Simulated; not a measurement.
Unnamed-code run on LiTl (Pm-3m, 2 atoms in the cell): self-consistent single point

Level of theory: r2SCAN, default PAW files made with PBE (plane waves; the unnamed code).

This input was run:

Unnamed-code input:
```yaml
# LiTl
crystal:
  lattice:
    - [3.466535, 0.000000, 0.000000]
    - [0.000000, 3.466535, 0.000000]
    - [0.000000, 0.000000, 3.466535]
  atoms:
    - { symbol: Tl, position: [0.500000, 0.500000, 0.500000] }
    - { symbol: Li, position: [0.000000, 0.000000, 0.000000] }
basis:
  ecutwfc: 500.0
kpoints:
  mp_grid:
    grid: [7, 7, 7]
hamiltonian:
  xc: r2scan
  pseudopotentials:
    kind: paw
scf:
  occupations:
    method: cold
    width: 0.1
output:
  forces: true
  eigenvalues: true
  stress: true
```

Log, with long lists cut:

```
WARN dft: RAYON_NUM_THREADS=1 ignored (pool sized by the plan → 1); use --threads N
Pseudopotentials: kind: paw
Pseudopotential: Tl, paw, valence charge 13
Pseudopotential: Li, paw, valence charge 3
Crystal: 2 atoms, lattice volume = 41.657 Å³
Basis set: ecut = 500 eV, 1021 PW (Γ), exchange–correlation on 108×108×108 points (64 copies of the dense FFT grid, shifted against one another)
Bands: 12, of which v1, the nominal top of the filled ones, is band 8 counted from 1 (7 counted from 0)
Symmetry: 48 space group operations
Space group: Pm-3m (ITA 221), of the structure as read, at distance tolerance 3.5e-5 Å
k-points: 20 of 343
PAW frozen core: Tl, regenerated for the run's functional
Initial density: superposition of atomic densities (neutral atoms: chi_scale 0, normalization atom), corrected by the library's trained network
Initial wavefunctions: pseudopotential atomic-orbital guess
Eigensolver: davidson
Functional: x = r2scan, c = r2scan; τ floored in thin density (d = 2e-4 eV/Å³)
SCF iter   1: F=—  HF=-11664.212340 eV  |F-HF|=—  |Δ(HF+E_count)|=         —  Δρ=7.65e-3  dr2=1.93e-2  dr2_τ=1.04e-2  ethr=1.77e-3  ⟨swp⟩=5.7  Hψ=1433  notcnv=0
all-band conjugate gradients solve this SCF's bands
preconditioner: auto → none
SCF iter   2: F=—  HF=-11664.227675 eV  |F-HF|=—  |Δ(HF+E_count)|=   1.53e-2  S|Δr|=    0.00e0  Δρ=1.77e-3  dr2=8.52e-4  dr2_τ=5.98e-4  ethr=1.21e-4  ⟨swp⟩=2.0  Hψ=634  notcnv=0  defer=6
SCF iter   3: F=—  HF=-11664.228695 eV  |F-HF|=—  |Δ(HF+E_count)|=   1.02e-3  S|Δr|=    0.00e0  Δρ=8.70e-4  dr2=2.33e-4  dr2_τ=1.23e-5  ethr=5.33e-6  ⟨swp⟩=2.0  Hψ=271  notcnv=0  defer=6
SCF iter   4: F=—  HF=-11664.229037 eV  |F-HF|=—  |Δ(HF+E_count)|=   3.42e-4  S|Δr|=    0.00e0  Δρ=6.02e-5  dr2=1.77e-6  dr2_τ=5.71e-8  ethr=1.46e-6  ⟨swp⟩=2.5  Hψ=380  notcnv=0  defer=6
SCF iter   5: F=—  HF=-11664.229042 eV  |F-HF|=—  |Δ(HF+E_count)|=   4.68e-6  S|Δr|=    0.00e0  Δρ=1.55e-5  dr2=9.62e-8  dr2_τ=3.56e-9  ethr=6.25e-10  ⟨swp⟩=7.5  Hψ=1246  notcnv=0
SCF iter   6: F=-11664.229042 eV  HF=-11664.229042 eV  |F-HF|=7.45e-9  |Δ(HF+E_count)|=   4.87e-7  S|Δr|=    0.00e0  Δρ=2.30e-6  dr2=2.74e-9  dr2_τ=1.10e-10  ethr=6.01e-10  ⟨swp⟩=3.2  Hψ=943  notcnv=0
SCF 1 converged in 6 iterations: F = -11664.229042 eV  dr2 = 2.74e-9
SCF converged after 6 iterations
Stability not checked (fill_not_monotonic)
Free energy (F): -11664.229042 eV
Harris-Foulkes:  -11664.229042 eV  (|F-HF|=7.45e-9)
Internal energy: -11664.227973 eV  (E = F + TS)
E sigma→0 (E₀):  -11664.228686 eV
Entropy (-TS):   -0.001069 eV (-0.534 meV/atom)
Fermi energy:    7.958860 eV
--- Per-component energies (eV) ---
  E_band       = -104.222040
  E_kinetic    = 357.305446
  E_local      = -1078.476924  (includes V_loc(G=0)·N_el)
  E_nonlocal   = 283.397672
  E_hartree    = 394.915199
  E_xc         = -228.336429
  E_vxc        = -171.533492  (∫ρ·V_xc dr)
  E_paw        = -10215.216187  (= ΣΔE_a)
  E_vpaw       = -298.102596  (= ΣTr[D̂ρ^β])
  E_aug_tail   = -0.000080  (compensation charges beyond the density's cutoff)
  E_vtau       = 13.359096  (kinetic-family band-sum trace: ∫τ·v_τ [+ j·A + Jᵃ·Aᵃ] dr)
  E_ewald      = -1178.856431
  E_core_change = 1.039761  (= ΣΔE_core)
  E_smearing   = -0.001069  (= −TS)
  E_closure    = -0.000000  (closes the sum)
  Σ components = -11664.229042   (vs F -11664.229042, Δ=0.00e0)
--- Forces (eV/Å), atoms counted from 1 ---
  atom   1  Tl     0.00000000     0.00000000     0.00000000
  atom   2  Li    -0.00000000     0.00000000     0.00000000
  max |Σ_I F_I| component: 2.28e-29 eV/Å
--- Stress (GPa, compression-positive) ---
       -0.687940       0.000000       0.000000
       -0.000000      -0.687940       0.000000
        0.000000      -0.000000      -0.687940
  P = ⅓ Tr σ = -0.6879 GPa (-6.879 kbar)
  The stress holds the Pulay correction. Without it, at fixed plane waves, as pw.x and ABINIT print it: P = -0.6933 GPa
--- Band table (eV; the first three rows and the last of 20) ---
  k-point 0: bands = ["-40.2522", "-4.3175", "-4.3175", "-3.7646", "-3.7646", "-3.7646", "-1.5197", "11.9181", "11.9181", "11.9181", "16.3186", "16.3186"]
  k-point 1: bands = ["-40.2519", "-4.3091", "-4.2408", "-3.8005", "-3.8005", "-3.7614", "-1.2676", "9.9531", "12.2638", "12.2638", "16.4519", "16.4857"]
  k-point 2: bands = ["-40.2513", "-4.2901", "-4.0844", "-3.8797", "-3.8797", "-3.7542", "-0.5124", "7.1395", "13.2451", "13.2451", "16.5168", "16.8361"]
  k-point 19: bands = ["-40.2480", "-4.1745", "-4.1730", "-4.1730", "-3.5613", "-3.5613", "4.6266", "8.7122", "8.7122", "8.7604", "12.3671", "12.3671"]
```

The run converged in 6 iterations.

The starting cell comes from a database of published, mostly measured structures (it also holds non-ambient and calculated ones), without a prior relaxation at this level. Its lattice was rescaled by a random factor within 2.5 % of one. Spin-orbit coupling is off. The unnamed code's pressure includes its estimate of the finite-basis (Pulay) stress.
